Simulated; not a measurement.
AgBr, pressure series

Take AgBr in the rock salt structure (space group Fm-3m, No. 225) as the base.

```
AgBr
1.0
    0.00000     2.89217     2.89217
    2.89217     0.00000     2.89217
    2.89217     2.89217     0.00000
Ag Br
1 1
Direct
  0.00000   0.00000   0.00000
  0.50000   0.50000   0.50000
```

Cell and atoms are relaxed at each pressure.

Level of theory: r2SCAN, spin-orbit coupling left out.

```
case              lattice parameter a  smallest direct gap
----------------  -------------------  -------------------
base                          5.784 Å              3.20 eV
pressure −2 GPa               5.882 Å              3.03 eV
pressure −1 GPa               5.830 Å              3.12 eV
pressure 0.3 GPa              5.772 Å              3.23 eV
pressure 0.7 GPa              5.756 Å              3.26 eV
pressure 1.5 GPa              5.727 Å              3.31 eV
pressure 3 GPa                      ?                    ?
pressure 5 GPa                5.619 Å              3.55 eV
pressure 7.5 GPa              5.557 Å              3.70 eV
pressure 10 GPa               5.504 Å              3.83 eV
```

Q: Fill in the withheld entries from the trend.

A: 
- pressure 3 GPa, lattice parameter a: 5.676 Å
- pressure 3 GPa, smallest direct gap: 3.42 eV

Load acts through the strain it causes; cell and atoms are relaxed under it. No phonon test of stability was made. Competing high-pressure phases were not computed.
